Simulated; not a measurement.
Band-edge transport in semiconductors and insulators: Si (Fd-3m) under several functionals (unnamed code without spin-orbit coupling). The PBE cell:

```
CELL_PARAMETERS angstrom
      0.00000     2.73490     2.73490
      2.73490     0.00000     2.73490
      2.73490     2.73490     0.00000
ATOMIC_POSITIONS crystal
  Si 0.25000 0.25000 0.25000
  Si 0.00000 0.00000 0.00000
```

```json
[
 {"Functional": "PBE", "cell relaxed with": "PBE", "volume (Å³/atom)": "20.46", "band gap": "0.61 eV", "electron conductivity mass": "0.29 mₑ", "hole conductivity mass": "0.33 mₑ", "Seebeck coefficient, n-type 1e19 cm⁻³": "-312 μV/K"},
 {"Functional": "PBEsol", "cell relaxed with": "PBEsol", "volume (Å³/atom)": "20.05", "band gap": "0.47 eV", "electron conductivity mass": "0.28 mₑ", "hole conductivity mass": "0.32 mₑ", "Seebeck coefficient, n-type 1e19 cm⁻³": "-309 μV/K"},
 {"Functional": "r2SCAN", "cell relaxed with": "PBEsol", "volume (Å³/atom)": "20.05", "band gap": "0.76 eV", "electron conductivity mass": "0.28 mₑ", "hole conductivity mass": "0.31 mₑ", "Seebeck coefficient, n-type 1e19 cm⁻³": "-308 μV/K"},
 {"Functional": "HSE06", "cell relaxed with": "PBEsol", "volume (Å³/atom)": "20.05", "band gap": "___", "electron conductivity mass": "___", "hole conductivity mass": "___", "Seebeck coefficient, n-type 1e19 cm⁻³": "___"}
]
```

Task: Given the cheaper levels, estimate the HSE06 row.

Result: 
- HSE06, band gap: 1.13 eV
- HSE06, electron conductivity mass: 0.27 mₑ
- HSE06, hole conductivity mass: 0.32 mₑ
- HSE06, Seebeck coefficient, n-type 1e19 cm⁻³: -304 μV/K

For the band gap, PBE gives 0.61 eV and HSE06 1.13 eV: PBE lies 46 % below.

Masses are for dilute carriers at 300 K, harmonic means over directions unless an axis is named. Seebeck coefficients are for the stated density at 300 K, with one relaxation time for all states and whether or not that doping can be reached. Spin-orbit coupling is left out.
